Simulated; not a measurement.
Starting geometry of a relaxation of a model of amorphous Si₂₄O₄₇, as a machine-learned potential (CHGNet) left it. It is a model cell: composition and starting density were chosen by hand, and all elements were melted together. Formal charges leave 2 electrons over.

```
O47Si24
1.0
   10.27004     0.00000     0.00000
    0.00000    10.27004     0.00000
    0.00000     0.00000    10.27004
Si O
24 47
Direct
  0.00190   0.83375   0.74865
  0.62714   0.34540   0.56531
  0.32302   0.21438   0.74170
  0.14376   0.01455   0.34269
  0.12187   0.48190   0.97837
  0.21682   0.62113   0.72611
  0.47816   0.59846   0.59352
  0.72485   0.21655   0.12073
  0.35465   0.38899   0.12491
  0.56362   0.32806   0.92050
  0.17007   0.28366   0.49458
  0.50766   0.23983   0.32714
  0.82267   0.77879   0.00056
  0.81216   0.46656   0.99520
  0.89513   0.22489   0.60747
  0.95923   0.01752   0.10489
  0.04915   0.11720   0.82493
  0.24085   0.64401   0.18674
  0.40215   0.88022   0.23886
  0.89251   0.92908   0.49929
  0.49487   0.08579   0.57346
  0.55406   0.94779   0.98825
  0.22751   0.55559   0.44504
  0.61130   0.83564   0.46624
  0.67771   0.84559   0.00338
  0.76270   0.86980   0.42463
  0.00925   0.07649   0.96935
  0.37458   0.07679   0.67733
  0.08127   0.04266   0.20052
  0.38428   0.57274   0.46783
  0.47689   0.96937   0.12874
  0.96726   0.44417   0.95610
  0.56699   0.94745   0.56989
  0.78466   0.36526   0.11760
  0.17478   0.65575   0.33196
  0.34648   0.52709   0.19895
  0.91343   0.86346   0.10343
  0.19390   0.40720   0.39858
  0.48360   0.40492   0.03343
  0.37612   0.64310   0.71098
  0.69452   0.42248   0.88918
  0.56036   0.46917   0.63953
  0.13477   0.74977   0.76743
  0.51711   0.83045   0.33761
  0.62909   0.18959   0.24131
  0.57157   0.35629   0.41564
  0.19306   0.18557   0.82796
  0.38600   0.27591   0.23185
  0.15613   0.58066   0.58450
  0.05719   0.98225   0.74417
  0.02894   0.93284   0.41710
  0.13308   0.61161   0.07336
  0.78463   0.33676   0.58118
  0.18215   0.14689   0.41833
  0.83334   0.10566   0.14121
  0.80091   0.62270   0.03272
  0.89677   0.79533   0.86140
  0.21450   0.36905   0.04800
  0.86066   0.07996   0.54651
  0.28282   0.94096   0.32362
  0.93186   0.20603   0.76238
  0.18811   0.51042   0.83651
  0.59079   0.70201   0.54997
  0.27582   0.30070   0.61477
  0.91951   0.82081   0.61379
  0.63597   0.19619   0.98505
  0.32989   0.76925   0.15041
  0.44387   0.28298   0.82282
  0.45683   0.12502   0.42377
  0.02167   0.29159   0.54331
  0.58745   0.20329   0.62553
```

Computed with PBE, scalar-relativistic without spin-orbit coupling (plane waves to 420 eV, PAW). Sampling: the zone centre alone; Fermi-Dirac width 0.02 eV; no spin polarisation. The cell may change its volume, not its shape.

Cut-offs for bonds: Si-Si 2.60 Å, Si-O 1.90 Å, O-O 1.58 Å. Two cations that share two anions don't count as bonded, nor two that share one unless they lie closer than Si-Si 2.38 Å.

Q: What does the relaxation do?

A: The energy falls by 3 meV/atom in 7 steps, and the largest force component goes from 1.38 to 0.025 eV/Å. The run converged. The volume changes by -0.5 %, to 1077.7 Å³ (the energy change holds a step of up to some meV/atom where a fresh plane-wave basis is taken at the new cell). Stress components of up to 3.2 GPa stay. Mean coordination at one set of cut-offs (metal atoms count anions alone where O, N, F or Cl are present): Si 3.92 to 3.92, O 2.00 to 2.00. A later run seeded with moments lost them.

Q: How do the atoms move (Å, apart from the cell's own change and a common shift)?

A: 
```tsv
atom	dx	dy	dz
Si22	-0.16	-0.19	-0.10
O50	0.08	0.00	-0.04
O41	-0.03	0.08	0.02
O55	0.04	0.06	-0.01
O54	-0.01	-0.04	0.07
O57	0.02	0.06	0.02
O29	0.02	0.06	0.02
O27	0.05	-0.03	-0.01
O66	0.03	0.05	-0.01
O56	0.04	0.04	0.00
O34	0.00	0.05	0.02
Si13	0.01	0.05	0.02
O64	0.04	0.04	-0.01
O37	0.03	0.04	0.02
O67	-0.05	0.01	0.00
O25	0.01	0.04	0.03
O44	-0.03	-0.03	0.03
O47	0.01	0.05	-0.02
O31	-0.01	-0.05	-0.02
O70	0.02	0.02	0.04
O33	-0.01	-0.03	0.03
O39	-0.04	0.00	0.01
O38	0.00	-0.04	-0.03
O58	-0.04	-0.02	0.01
Si8	0.01	0.04	-0.01
Si14	-0.01	0.04	0.01
Si16	0.02	0.03	0.01
O69	0.03	-0.03	-0.02
O59	0.00	0.02	-0.04
O49	0.00	-0.04	-0.01
Si9	-0.04	-0.01	0.01
O65	-0.01	0.03	0.02
Si23	0.00	-0.03	-0.02
O51	-0.02	-0.03	-0.02
Si10	0.00	0.03	0.02
Si3	0.02	0.03	-0.01
O71	0.03	-0.02	0.00
O60	-0.01	-0.02	0.03
Si17	0.03	-0.01	-0.01
O35	-0.02	-0.03	0.00
O63	0.01	-0.03	-0.01
O68	0.01	0.03	-0.01
O36	-0.03	0.00	0.00
O61	0.00	-0.03	0.00
Si18	-0.03	0.00	-0.01
O43	-0.01	-0.03	-0.01
O52	-0.03	0.00	-0.01
O30	0.00	-0.02	-0.02
O32	-0.01	0.00	-0.03
O40	0.00	-0.03	-0.01
Si7	0.00	-0.03	-0.01
Si6	0.00	-0.03	-0.01
Si1	0.02	0.02	0.01
O28	0.01	0.02	-0.01
O45	0.02	0.01	0.00
O62	0.01	-0.02	0.00
Si24	-0.01	-0.01	0.01
O42	0.01	-0.02	0.01
Si5	-0.02	-0.01	-0.01
Si12	0.01	-0.01	-0.01
Si21	0.02	-0.01	0.00
O26	-0.01	-0.01	0.01
Si11	0.01	-0.01	0.01
Si4	-0.01	-0.01	0.01
O53	0.01	0.01	0.00
Si2	0.01	-0.01	-0.01
O46	-0.01	-0.01	0.00
O48	-0.01	-0.01	0.01
Si19	-0.01	0.00	0.00
Si20	-0.01	0.00	0.00
Si15	0.01	0.00	0.00
```
